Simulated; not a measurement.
Start from a 10-atom supercell of LiNbO3 (space group R3c, No. 161) at its relaxed geometry.

```
LiNbO3
1.0
    5.13748     0.00000     0.00000
   -2.56874     4.44919     0.00000
    0.00000    -2.96613     4.62825
Li Nb O
2 2 6
Cartesian
  2.56874   1.48306   0.49303
  0.00000   0.00000   2.80715
  2.56874   1.48306   4.40854
  0.00000   2.96613   2.09441
  1.91615  -0.04554   3.53301
  4.13997  -1.63666   3.53301
 -0.91863   1.68221   3.53301
  3.56626  -0.15360   1.21889
  0.65259   1.43752   1.21889
 -1.65011   3.16527   1.21889
```

Computed with plane-wave PAW DFT at the r2SCAN level (unnamed code 500 eV), no spin-orbit coupling.

For the base:

Pressure: 0.0 GPa

It is then changed as follows: a neutral Cu on a Nb site, atoms relaxed at fixed cell, starting from a slightly rattled geometry.

Problem. Predict the new largest displacement of a host atom from its site in the perfect cell, pressure and shift of the substituted atom off its lattice site.

Solution. The largest displacement of a host atom from its site in the perfect cell comes out as 0.12 Å; the pressure goes from zero to -7.2 GPa; the shift of the substituted atom off its lattice site amounts to 0.19 Å.

In so small a cell the defect repeats every few ångströms: this is an ordered compound, not a dilute defect. Cu on the Nb site keeps a local moment of about 0.58 μB, cancelled by opposite moments elsewhere in the cell (absolute moment 2.3 μB). No Hubbard U is applied and the magnetic state is the run's own (Li2NbCuO6 without a net moment); other magnetic orders were not tried and can change the gap. The defect cell is spin-polarised and ends with a net moment of 0.0 μB.
